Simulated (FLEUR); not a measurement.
Worked example: self-consistent single point of SnS₂ (P1, 3 atoms in the cell) in FLEUR.

Method: PBE, all-electron FLAPW (FLEUR), scalar-relativistic valence in FLEUR.

The change in words: atoms moved at random. Reference geometry:
```
SnS2
1.0
    3.68607     0.00000     0.00000
   -1.84303     3.19223     0.00000
    0.00000     0.00000     6.24876
Sn S
1 2
Direct
  0.00000   0.00000   0.00000
  0.33333   0.66667   0.23465
  0.66667   0.33333   0.76535
```

Reference input (self-consistent single point, DFT, PBE, all-electron FLAPW (FLEUR), scalar-relativistic valence): Kmax = 4 1/bohr; GmaxXC = 20 1/bohr; xcFunctional = pbe; jspins = 1; l_soc = F; mode = hist; fermiSmearingEnergy = 0.00183747 Htr; mesh (inpgen div1-3) = 7 7 4; inpgen gamma flag = true; Gmax = 20 1/bohr; numbands = 0; maxIterBroyd = 99. This run's input differs from it in these lines:

```diff
@@ -10,5 +10,5 @@
 3
-50 0.0000000000 0.0000000000 -0.0000000000
-16 0.3333333333 0.6666666667 0.2346500000
-16 0.6666666667 0.3333333333 0.7653500000
+50 0.0007410000 0.0009550000 -0.0061420000
+16 0.3332170000 0.6727150000 0.2298220000
+16 0.6660420000 0.3263300000 0.7763200000
 
@@ -85,3 +85,3 @@
       <atomGroup species="Tin (Sn)">
-         <relPos label="                   1">.0000000000 .0000000000 .0000000000</relPos>
+         <relPos label="                   1">.0007410000 .0009550000 -.0061420000</relPos>
          <force calculate="T" relaxXYZ="TTT"/>
@@ -89,4 +89,7 @@
       <atomGroup species="Sulfur (S)">
-         <relPos label="                   2">1.000/3.000 -1.000/3.000 .2346500000</relPos>
-         <relPos label="                   3">-1.000/3.000 1.000/3.000 -.2346500000</relPos>
+         <relPos label="                   2">.3332170000 -.3272850000 .2298220000</relPos>
+         <force calculate="T" relaxXYZ="TTT"/>
+      </atomGroup>
+      <atomGroup species="Sulfur (S)">
+         <relPos label="                   3">-.3339580000 .3263300000 -.2236800000</relPos>
          <force calculate="T" relaxXYZ="TTT"/>
```

Log, with long lists cut:

```
 Iteration:     1   Distance:       8.01027686 me/bohr^3
 Iteration:     2   Distance:       7.31127658 me/bohr^3
 Iteration:     3   Distance:       3.38482614 me/bohr^3
 Iteration:     4   Distance:       1.26478331 me/bohr^3
 Iteration:     5   Distance:       1.09298854 me/bohr^3
   [... 8 lines left out ...]
 Iteration:    14   Distance:       0.00012902 me/bohr^3
 Iteration:    15   Distance:       0.00005704 me/bohr^3
 Iteration:    16   Distance:       0.00003126 me/bohr^3
 Iteration:    17   Distance:       0.00000614 me/bohr^3
 Reset of history
 Run finished successfully
 Stop message:
   Structural relaxation: new displacements generated

[file out, last iteration]
             iter=     18
[...]
          total density-effective poten   -1.1486759176E+04
          total charge density-energy d   -2.1671478383E+02
 Updated energy parameters for spin:           1
[...]
 fermi energy and band-weighting factors:
    0.532093    0.576534    0.581028

[...]
FERMIE:
          first approx. to ef    (T=0)  :   0.151689 htr   (energy of the highest occ. eigenvalue)
          number of occ. states  (T=0)  :       1683
          first approx. to seigv (T=0)  : -33.423068 htr
          sum of weights of occ. states :  17.000000
          sum of semicore charge        :   0.000000 e
FERHIS:  Fermi-Energy by histogram:
          bandgap                     :   0.060409 htr
   [... lines left out ...]
          charge neutrality (T=0)     :   0.000000    (zero if the highest occ. eigenvalue is "entirely" occupied)
 Direct bandgap for spin            1 :    7.1698081344594933E-002  Htr
 ---->    free energy=                     -6977.5197976422 htr
   [... lines left out ...]
 TOTAL FORCE FOR ATOM TYPE=  1  X=  0.002   Y=  0.006   Z= -0.073
                       FX_TOT= 0.000157 FY_TOT=-0.001246 FZ_TOT= 0.020121
 TOTAL FORCE FOR ATOM TYPE=  2  X=  3.461   Y= -1.974   Z=  2.714
                       FX_TOT= 0.001108 FY_TOT=-0.001679 FZ_TOT= 0.003944
 TOTAL FORCE FOR ATOM TYPE=  3  X= -3.463   Y=  1.969   Z= -2.641
                       FX_TOT=-0.001269 FY_TOT= 0.002940 FZ_TOT=-0.024174
```

The run converged in 17 iterations. FLEUR gives forces in its relaxation mode, with a further iteration, so its stop message speaks of a relaxation. Against the reference run the free energy goes up by 25.9 meV/atom, the largest force goes from 0.160 to 1.254 eV/Å and the gap on the mesh goes from 1.625 to 1.644 eV.

The starting cell comes from a database of computed structures (which also holds hypothetical and non-ambient phases and stackings), without a prior relaxation at this level. Its lattice was rescaled by a random factor within 2.5 % of one. For this run, on top of that: atoms moved at random. Values depend on the basis (sphere radii, cutoffs, local orbitals), which need not be converged. Forces in this geometry exceed 1 eV/Å.

Cost on one core of a shared machine: roughly 7 min.
